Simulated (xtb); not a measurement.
xtb 6.7.1, GFN2-xTB: Zn(OMe)(hfac)(dme), 36 atoms. The geometry is a generated start, not checked to be a minimum at this level.

- run flags: --grad
- method: GFN2-xTB
- --acc: 1 (default)
- --etemp (K): 300 (default)
- basis functions: 102
- valence electrons: 128

Charge 0 and multiplicity 1 are set for this test and not shown to be the ground state.

One run each on 1 thread. Values of broydamp tried: 0.02, 0.05, 0.1, 0.2, 0.4 (default), 0.6, 0.8, 1.

Q: Predict the course of the SCC iterations along this series.

A: Fewest SCC iterations, within one of each other: 0.2 with 13, 0.4 (default) with 12, 0.6 with 13. The count rises to 19 at 0.02. All converge to one solution.

```csv
broydamp,SCC iterations,end
0.02,19,same solution
0.05,18,same solution
0.1,15,same solution
0.2,13,same solution
0.4 (default),12,same solution
0.6,13,same solution
0.8,16,same solution
1,17,same solution
```
